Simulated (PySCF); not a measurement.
PySCF 2.14.0, PBE/def2-svp, df: La(OH)2(MeCp) (C[c-]1cccc1.[OH][La+][OH]), 18 atoms. The geometry is a generated start, not checked to be a minimum at this level.

```
Property                                             Value
-------------------------  -------------------------------
task                                                energy
method                                                 pbe
basis                                             def2-svp
two-electron scheme                        density fitting
mol.max_memory                                     3000 MB
mf.max_cycle                                           100
mf.init_guess                              minao (default)
mf.DIIS                                    CDIIS (default)
mf.diis_space                                  8 (default)
mf.conv_tol                                1e-09 (default)
mf.grids.level                                 3 (default)
effective core potentials  those of the basis set, past Kr
basis functions                                        189
grid points                                         225848
```

```xyz
18

La    -1.4506     0.1591     0.5113
O     -2.4757    -1.1118     1.7480
H     -3.0886    -0.8376     2.4434
O     -2.0674     1.9575     1.2877
H     -2.7373     2.0833     1.9759
C      2.3263     0.1395     0.7107
C      1.1539    -0.0745    -0.2138
C      0.5888     0.8968    -1.0814
C     -0.3706     0.2534    -1.9107
C     -0.3952    -1.1263    -1.5580
C      0.5427    -1.3237    -0.5100
H      2.9232    -0.7690     0.7704
H      2.0167     0.4060     1.7244
H      2.9558     0.9432     0.3319
H      0.9392     1.9153    -1.1991
H     -0.8303     0.6884    -2.7921
H     -0.8862    -1.9143    -2.1185
H      0.8555    -2.2854    -0.1201
```

Charge 0 and multiplicity 1 are set for this test and not shown to be the ground state.

One run each on 2 threads, 1 BLAS thread. Values of level_shift (Hartree) tried: 0 (default), 0.1, 0.3, 1.

Task: How does the count of Fock builds change with level_shift (Hartree), and where is it least?

Result: Fewest Fock builds: 0.1 with 15. The count rises to 73 at 1. All converge to one solution.

```json
[
 {"level_shift (Hartree)": "0 (default)", "Fock builds": "17", "end": "same solution"},
 {"level_shift (Hartree)": "0.1", "Fock builds": "15", "end": "same solution"},
 {"level_shift (Hartree)": "0.3", "Fock builds": "19", "end": "same solution"},
 {"level_shift (Hartree)": "1", "Fock builds": "73", "end": "same solution"}
]
```
